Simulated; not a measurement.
KTaO3 (Pm-3m), PBEsol, rigid bands run with an electronic-structure code: band gap 2.14 eV, N_c = 5.37e19 cm⁻³ and N_v = 5.19e20 cm⁻³ at 300 K, conductivity masses of 0.427 mₑ (electrons) and 2.01 mₑ (holes). Take k_BT = 0.02585 eV.

Task: Find the intrinsic carrier density and the intrinsic Fermi level.

Result: n_i = √(N_c N_v) exp(−E_g/2k_BT) = 1.67e20 × exp(−41.39) = 1.8e2 cm⁻³. The level lies (k_BT/2) ln(N_v/N_c) = 29 meV from mid-gap (positive towards the conduction band). Each 0.1 eV added to the gap lowers n_i by a factor of 6.9.

Task: What thermal injection velocity √(2k_BT/πm) limits a ballistic channel?

Result: 8.23e6 cm/s for electrons and 3.79e6 cm/s for holes, a ratio of √(m_h/m_e) = 2.17, for dilute carriers.

Task: A film of it is 5 nm thick. Estimate the confinement energies in an infinite well.

Result: ħ²π²/(2m t²) = 0.376 eV·nm²/(m/mₑ × t²) gives 35.2 meV for electrons and 7.48 meV for holes, so the gap would widen to about 2.18 eV. Finite barriers and nonparabolic bands lower this, and with several valleys or bands the heaviest mass along the normal sets the lowest level, not this average.

Rigid, parabolic bands with the computed gap; masses take one relaxation time for all states. Spin-orbit coupling is left out; with 5d elements it also splits d-like band edges.
